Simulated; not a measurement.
InSb, alloy series

Take InSb in the zinc blende structure (space group F-43m, No. 216) as the base.

```yaml
crystal:
  lattice:
    - [0.00000, 3.27863, 3.27863]
    - [3.27863, 0.00000, 3.27863]
    - [3.27863, 3.27863, 0.00000]
  atoms:
    - { symbol: Sb, position: [0.75000, 0.75000, 0.75000] }
    - { symbol: In, position: [0.00000, 0.00000, 0.00000] }
```

The other end (x = 1) is NbIn in the zinc blende structure (space group F-43m, No. 216; a hypothetical phase, not in the database extracts checked): 31.06 Å³/atom, gap zero; this end may not be an ambient phase.

Nb replaces a fraction x of Sb; each row is one arrangement (x, atoms in the cell, starting space group or random), fully relaxed.

Computed with r2SCAN/PAW, no SOC, earlier PAW set.

Notes on the quantities. deviation of the volume from the linear: Vegard-type) interpolation.

| change | density | deviation of the volume from the linear |
|---|---|---|
| base | 5.57 g/cm³ | – |
| x(Nb) = 0.25, 8 atoms, R3m | 5.47 g/cm³ | … |
| x(Nb) = 0.25, 8 atoms, Pmm2 | 5.39 g/cm³ | … |
| x(Nb) = 0.333, 6 atoms, I-4m2 | 5.37 g/cm³ | … |

Some entries are withheld; estimate them.


- x(Nb) = 0.25, 8 atoms, R3m, deviation of the volume from the linear: +1.8 %
- x(Nb) = 0.25, 8 atoms, Pmm2, deviation of the volume from the linear: +3.3 %
- x(Nb) = 0.333, 6 atoms, I-4m2, deviation of the volume from the linear: +3.8 %

Each cell is one ordered arrangement of few atoms, which overstates ordering effects compared with a random alloy. With Sb present, leaving out spin-orbit coupling can change the band edges. No phonon test of stability was made. All final runs are without spin polarisation. NbIn has a high density of states at the Fermi level and may be magnetic at this level. Gaps under 0.05 eV, about the width of the smearing, are given as zero. The zero or small gap of NbIn4Sb3, InSb and NbIn3Sb2 can change with the level of theory.
